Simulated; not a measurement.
# LaBr₃ (P6₃/m, No. 176): bulk modulus by level of theory

No measured value is used here.

Put these levels in order of the bulk modulus that they give for LaBr₃ (P6₃/m, No. 176), smallest first: LDA, PBEsol, r²SCAN.

r²SCAN (27.6 GPa), PBEsol (30.0 GPa), LDA (34.8 GPa)

Unless a cell is named, each level is at its own relaxed cell (LDA 29.05, PBEsol 30.25, r²SCAN 31.85 Å³/atom).

Each level is taken at its own relaxed cell. Cutoffs differ between the levels. The program's density-functional and Hartree–Fock values are scalar-relativistic unless marked +SOC, with PAW data made under PBE.
